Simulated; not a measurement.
# 1T (CdI2-type) GeI2 (model structure): interlayer binding energy by level of theory

No measured value is used here.

```csv
level (code),value (meV/Å²),cell (Å³/atom)
LDA,9.1,33.00
PBE,0.6,41.44
PBE-D3(BJ),13.7,35.10
PBE-D4,13.7,34.97
PBE0-D3(BJ),[?],35.10
```

Q: Complete the blanks.

A: 
- PBE0-D3(BJ), value (meV/Å²): 16.2

Values are at the level's own equilibrium cell; PBE0-D3(BJ) at the PBE-D3(BJ) cell. The program's density-functional and Hartree–Fock values are scalar-relativistic unless marked +SOC, with PAW data made under PBE.

A model structure was made by putting elements into a prototype or built by hand; it is no filed structure, need not be a known phase, and can be a saddle point held by its symmetry.
